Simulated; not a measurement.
A geometry from early in the relaxation of the (0001) surface of WC-type MoN in its 1x1 cell (cut with top plane Mo, bottom plane N), outermost plane spacing 1.43 Å in the ideal cut.

```yaml
crystal:
  lattice:
    - [2.87158, 0.00000, 0.00000]
    - [-1.43579, 2.48686, 0.00000]
    - [0.00000, 0.00000, 37.50000]
  atoms:
    - { symbol: N, position: [0.33333, 0.66667, 0.21494] }
    - { symbol: Mo, position: [0.00000, 0.00000, 0.25295] }
    - { symbol: N, position: [0.33333, 0.66667, 0.29096] }
    - { symbol: Mo, position: [0.00000, 0.00000, 0.32897] }
    - { symbol: N, position: [0.33333, 0.66667, 0.36697] }
    - { symbol: Mo, position: [0.00000, 0.00000, 0.40498] }
    - { symbol: N, position: [0.33333, 0.66667, 0.44299] }
    - { symbol: Mo, position: [0.00000, 0.00000, 0.48100] }
    - { symbol: N, position: [0.33333, 0.66667, 0.51900] }
    - { symbol: Mo, position: [0.00000, 0.00000, 0.55701] }
    - { symbol: N, position: [0.33333, 0.66667, 0.59502] }
    - { symbol: Mo, position: [0.00000, 0.00000, 0.63303] }
    - { symbol: N, position: [0.33333, 0.66667, 0.67103] }
    - { symbol: Mo, position: [0.00000, 0.00000, 0.70904] }
    - { symbol: N, position: [0.33333, 0.66667, 0.74705] }
    - { symbol: Mo, position: [0.00000, 0.00000, 0.78506] }
```

Slab: 16 atoms, Mo8N8, 21.4 Å thick at the start; k 15x15x1, smearing 0.1 eV, dipole-corrected; one frame; symmetry of the start imposed; no spin, no spin-orbit, no U.

### Question
Which of the free atoms feel forces over three tenths of the largest in PBE, and what are they?

### Answer


```
atom  Fx (eV/Å)    Fy     Fz
----  ---------  ----  -----
N1         0.00  0.00   4.35
Mo2        0.00  0.00  -4.32
```
